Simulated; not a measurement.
**Ba: response to strain**

Start from Ba in the bcc (W type) structure (space group Im-3m, No. 229; a = 5.024 Å; relaxed with 0.1 eV smearing). Axes: x, y, z lie along the cube axes.

Strains are applied to the cell and any free atomic positions relax.

The values are results of PBE (PAW, without spin-orbit coupling), not measurements.

Notes on the quantities. energy relative to the base: free energy F.

```json
[
 {"case": "base", "energy relative to the base": "0 meV/atom", "shortest interatomic distance": "4.351 Å"},
 {"case": "tensor shear ε_xy = +1.71 %", "energy relative to the base": "+2.4 meV/atom", "shortest interatomic distance": "4.302 Å"},
 {"case": "tensor shear ε_xy = +0.29 %", "energy relative to the base": "+0.1 meV/atom", "shortest interatomic distance": "4.343 Å"},
 {"case": "tensor shear ε_xy = +1.43 %", "energy relative to the base": "?", "shortest interatomic distance": "?"},
 {"case": "tensor shear ε_xy = +1.14 %", "energy relative to the base": "+1.0 meV/atom", "shortest interatomic distance": "4.318 Å"},
 {"case": "tensor shear ε_xy = +2.00 %", "energy relative to the base": "+3.2 meV/atom", "shortest interatomic distance": "4.293 Å"},
 {"case": "tensor shear ε_xy = +0.57 %", "energy relative to the base": "+0.3 meV/atom", "shortest interatomic distance": "4.335 Å"},
 {"case": "tensor shear ε_xy = +0.86 %", "energy relative to the base": "+0.6 meV/atom", "shortest interatomic distance": "4.326 Å"}
]
```

Problem. What belongs in the blanks?

Solution. 
- tensor shear ε_xy = +1.43 %, energy relative to the base: +1.6 meV/atom
- tensor shear ε_xy = +1.43 %, shortest interatomic distance: 4.310 Å

Stability against distortions was not tested.
